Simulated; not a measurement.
Co2P, pressure series

Take Co$_{2}$P (space group Pnma, No. 62; a = 5.4146 Å, b = 3.4699 Å, c = 6.5265 Å; non-magnetic) as the base.

Cell and atoms are relaxed at each pressure.

Computed with PBEsol (PAW, spin-orbit coupling left out).

Two rows of this table had their results exchanged by mistake.

```
pressure          volume per atom (Å³)  shortest distance (Å)  band gap
----------------  --------------------  ---------------------  --------
pressure −2 GPa                  10.30                  2.129      zero
pressure −1 GPa                  10.26                  2.127      zero
pressure 0.3 GPa                 10.21                  2.124      zero
pressure 0.7 GPa                 10.03                  2.115      zero
pressure 1.5 GPa                 10.16                  2.122      zero
pressure 3 GPa                   10.10                  2.119      zero
pressure 5 GPa                   10.19                  2.124      zero
pressure 7.5 GPa                  9.94                  2.111      zero
pressure 10 GPa                   9.85                  2.107      zero
```

**Question.** Which two?

**Answer.** The rows for pressure 0.7 GPa and pressure 5 GPa: the volume has to fall steadily with pressure, so 10.19 Å³ belongs to pressure 0.7 GPa and 10.03 Å³ to pressure 5 GPa.

Load acts through the strain it causes; cell and atoms are relaxed under it. No phonon test of stability was made. Competing high-pressure phases were not computed. Starting moments died away, wholly or in part, for the base; another magnetic solution may exist. The final runs are not spin-polarised.
